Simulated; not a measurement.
# GeS2 (I-42d, No. 122, 6 atoms in the cell; start mp-7582): properties by level of theory

```csv
level (code),equilibrium lattice constant a (Å),c axis length (Å)
LDA,5.371,9.158
PBE,5.802,9.098
PBE-D3(BJ),5.457,9.282
PBE-D4,5.430,9.317
```

Caveats: the relaxation could not lower the start's symmetry, so the cell can be a saddle point above a distorted one (LDA, PBE, PBE-D3(BJ), PBE-D4). The program's density-functional and Hartree–Fock values are scalar-relativistic unless marked +SOC, with PAW data made under PBE.

Static lattice: no zero-point or thermal effects.

A start named mp-… is a Materials Project structure, which need not be a measured phase.

The program is a code for electronic structure.
